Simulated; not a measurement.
Cell and atoms of amorphous silicon nitride (Si₃₆N₄₈):

```xyz
84
Lattice="9.7963 0.0000 0.0000 0.0000 9.7963 0.0000 0.0000 0.0000 9.7963" Properties=species:S:1:pos:R:3 pbc="T T T"
Si     1.6172     6.4371     8.5712
Si     8.4476     5.3436     9.3581
Si     6.6566     7.1492     7.6725
Si     4.6173     1.6637     9.0057
Si     3.9209     6.1297     6.6573
Si     1.3310     8.9977     6.8632
Si     1.0258     2.7331     5.3045
Si     6.0702     1.3151     2.2324
Si     3.5715     8.4035     9.0938
Si     3.7258     6.1278     0.9364
Si     3.2360     1.2476     6.3233
Si     5.3060     3.2501     7.0619
Si     0.4965     0.5181     1.3637
Si     5.2695     5.3710     8.9193
Si     1.6559     4.8836     3.1154
Si     0.6033     1.8652     8.0851
Si     8.5464     1.9971     3.4965
Si     8.7306     5.0745     2.6191
Si     3.3152     0.4455     1.6075
Si     5.4842     8.7397     5.7882
Si     6.3200     3.6892     3.9893
Si     4.2662     5.8411     3.6599
Si     1.2403     4.8963     6.3863
Si     6.1496     1.1586     5.2156
Si     1.5291     0.6191     4.2021
Si     9.7730     2.9592     0.9961
Si     4.2103     3.4501     1.6407
Si     7.5630     2.2131     9.2012
Si     8.1039     9.6395     7.4184
Si     5.4533     8.2801     2.6434
Si     9.2263     7.0039     6.7813
Si     7.0023     6.6410     4.5853
Si     1.4967     7.6385     1.5138
Si     1.7792     7.2174     4.6827
Si     6.3947     9.2687     0.0474
Si     8.3107     7.5352     1.8387
N      9.1285     1.6494     1.9378
N      6.0546     2.6629     8.5304
N      6.8790     9.7863     6.2378
N      6.0251     2.8470     5.5268
N      8.0103     3.7188     3.5124
N      4.7784     9.6861     9.0954
N      7.6126     6.7520     6.2417
N      5.9746     8.0084     4.2732
N      2.4810     1.8696     4.9434
N      4.5361     4.6448     0.4696
N      0.4527     4.2018     2.1168
N      0.0130     1.5405     4.5714
N      9.6624     6.0848     8.2668
N      9.4630     8.6885     7.0034
N      2.4879     5.4310     7.4723
N      0.7005     3.2749     6.9467
N      6.8127     1.1014     0.6183
N      3.9306     2.2592     7.4862
N      3.3468     6.4112     5.0247
N      1.8379     0.6183     2.5237
N      0.6895     6.4885     5.8140
N      8.6547     1.3316     8.1099
N      8.5330     3.6012     9.7217
N      6.7725     8.2891     1.4967
N      7.0448     1.1239     3.6842
N      4.4475     6.9160     9.3427
N      1.9832     6.3048     0.4790
N      1.7480     0.7820     7.2857
N      8.5772     5.9876     1.1259
N      5.4950     2.9163     2.6275
N      1.7042     8.9003     5.0843
N      5.8349     5.3242     4.2124
N      4.8144     0.0784     2.3911
N      6.9099     5.8027     8.7570
N      2.6981     8.8193     0.7954
N      2.2365     8.0198     7.9860
N      3.3223     4.5814     2.7179
N      8.2712     6.6102     3.4161
N      0.9116     1.8061     0.0472
N      9.7716     8.5668     1.4432
N      5.0851     7.4884     6.9029
N      3.7788     1.9757     0.7640
N      4.5345     0.3376     5.5110
N      1.2980     4.3120     4.7188
N      1.5076     6.7089     3.0505
N      4.3565     6.9611     2.3491
N      7.2845     8.5558     8.5431
N      4.9976     4.9015     7.2371
```

Level of theory: PBE, scalar-relativistic without spin-orbit coupling (plane waves to 420 eV, PAW).

A CHGNet melt-quench gave the starting glass, which DFT then relaxed. N atoms were pushed apart under 1.9 Å during the dynamics, to hinder bonds among them. The hot cell started wider than the set density and was brought back towards it in steps. It is the lowest in DFT energy of 2 quenches. It is a model cell: composition and starting density were chosen by hand, and all elements were melted together. No dispersion term was used. A short ab initio anneal came between quench and relaxation. Its density started from a set value of 2.98 and ended at 2.97 g/cm³. The quench (nominally 150 K/ps over its main leg) was far faster than any real one, so the model tends to hold more defects than a real film. One small periodic cell is one sample of the glass; other quenches scatter about these values. The volume was free in the relaxation, at fixed shape. Stress components on the final sampling reach 2.2 GPa.

Bonds are counted up to Si-Si 2.60 Å, Si-N 2.04 Å, N-N 1.70 Å. Two cations that share two anions don't count as bonded, nor two that share one unless they lie closer than Si-Si 2.38 Å.

Q: Give the coordination numbers, mean bond lengths and angles.

A: 
```yaml
Mean coordination of Si by anions: 4.00 (36 with 4)
Mean coordination of N: 3.00 (48 with 3)
Mean Si-N bond: 1.760 Å (spread 0.040 Å, 144 counted)
Bond angle at Si: mean 109.5°, spread 11.3°
Bond angle at N: mean 117.6°, spread 14.7°
```

Q: List the pairs of like atoms that count as bonded by the rules above.

A: There are none by these rules.
